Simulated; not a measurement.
```yaml
crystal:
  lattice:
    - [0.00000, 5.48198, 5.48198]
    - [5.48198, 0.00000, 5.48198]
    - [5.48198, 5.48198, 0.00000]
  atoms:
    - { symbol: Zn, position: [0.99646, 0.99646, 0.01062] }
    - { symbol: Zn, position: [0.99646, 0.99646, 0.49646] }
    - { symbol: Zn, position: [0.99965, 0.50012, 0.00012] }
    - { symbol: Zn, position: [0.99646, 0.51062, 0.49646] }
    - { symbol: Zn, position: [0.50012, 0.99965, 0.00012] }
    - { symbol: Zn, position: [0.51062, 0.99646, 0.49646] }
    - { symbol: Zn, position: [0.50012, 0.50012, 0.00012] }
    - { symbol: Zn, position: [0.50012, 0.50012, 0.49965] }
    - { symbol: S, position: [0.12546, 0.12546, 0.12454] }
    - { symbol: Se, position: [0.12500, 0.12500, 0.62500] }
    - { symbol: S, position: [0.12546, 0.62454, 0.12454] }
    - { symbol: S, position: [0.12546, 0.62454, 0.62546] }
    - { symbol: S, position: [0.62454, 0.12546, 0.12454] }
    - { symbol: S, position: [0.62454, 0.12546, 0.62546] }
    - { symbol: S, position: [0.62500, 0.62500, 0.12500] }
    - { symbol: S, position: [0.62454, 0.62454, 0.62546] }
```

The mixing enthalpy is taken against the end members in the zinc blende type, relaxed in the same cell and mesh.

Methods: PBE (plane waves to 420 eV, PAW); HSE06 (plane waves to 420 eV, PAW). Geometries and values that name no level are of the first. Scalar-relativistic, without spin–orbit coupling; PBE gaps are too small against experiment. Its k-point mesh 4×4×4, Fermi–Dirac width 0.01 eV. HSE06 ran on meshes of its own (3×3×3); its edges and gaps are taken over the mesh and over extra points off it, mostly where PBE has its edges.

**Question.** Give the composition and order of this alloy cell, and its volume, bond lengths, mixing enthalpy and gap.

**Answer.** A 16-atom cell of Zn(S,Se) started in the zinc blende structure, site fractions S 0.875, Se 0.125, short-range order -0.14 in the first shell of the mixed sites (0 is random, a negative value favours unlike neighbours), space group F-43m at the end, an ordered arrangement that its symmetry holds.
- volume per atom = 20.59 Å³
- S–Zn bonds = 2.365 Å on average, from 2.355 to 2.372 (28)
- Se–Zn bonds = 2.441 Å on average, from 2.441 to 2.441 (4)
- mixing enthalpy per site of the mixed sublattice = 11 meV
- departure of the mean lattice parameter from Vegard's line = under 0.15 %, inside the noise of the relaxations
- PBE gap over the mesh and listed points off it = 1.83 eV
- HSE06 gap (3×3×3 mesh) = 3.01 eV
